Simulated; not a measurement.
# BAs: energy against volume

BAs (zinc blende, F-43m, 13.685 Å³/atom at rest, cube axes along x, y and z) under an equal strain ε along all three axes. r2SCAN in a plane-wave DFT program (PAW, default set), 500 eV, 12×12×12 Γ-centred mesh, Fermi-Dirac smearing 0.05 eV; ions are relaxed within the symmetry of each cell.

Here V stands for volume and E for E less E0.

```csv
volume (Å³/atom),E less E0 (meV/atom),pressure (GPa)
12.880,23.05,9.65
13.078,12.76,7.00
13.279,5.59,4.52
13.481,1.38,2.19
13.685,0.00,0.00
13.891,1.33,-2.04
14.100,5.25,-3.96
14.310,11.64,-5.74
14.523,20.37,-7.41
14.954,?,?
```

Q: Using the third-order Birch-Murnaghan form, a cubic in V^(-2/3), estimate the missing E at V = 14.954 from the other rows, showing the fit.

A: With u = V^(-2/3) - 0.175, the rows have u = 0.006994, 0.005152, 0.003329, 0.001544, -0.000215, -0.001948, -0.003662, -0.005342, -0.007005. Least squares gives E = 0.027 + 191.57·u + 442629·u² + 81617·u³. Residuals (row less fit): 0.004, -0.014, 0.017, 0.002, -0.006, -0.003, -0.007, 0.018, -0.007; standard error 0.014 (degrees of freedom: 5). Its minimum lies at u = -0.000216, so V0 = (0.174784)^(-3/2) = 13.69. There d²E/du² = 885200 and d³E/du³ = 489700, so B0 = (4/9) × 13.69^(-7/3) × 885200 × 0.160218 = 141 GPa (the last factor turns the table's units into GPa). At the withheld row, u = -0.010249, so E = 0.027 + 191.57 × (-0.010249) + 442629 × (-0.010249)² + 81617 × (-0.010249)³ = 44.470 meV/atom. The calculation gives 44.47 meV/atom, which the fit meets to the printed digits. The row lies outside the fitted rows, so this is an extrapolation. From the scatter of the fitted rows alone, a prediction at this place has a standard error of 0.056 meV/atom, so the miss is 0.0 times that.

Other structures, which can take over under pressure, weren't tried. Rows are the converged runs of the series near zero and its far end; series whose fitted rows scatter by over a few per cent of the range, as at a crossing or softening among them, aren't shown in this form.
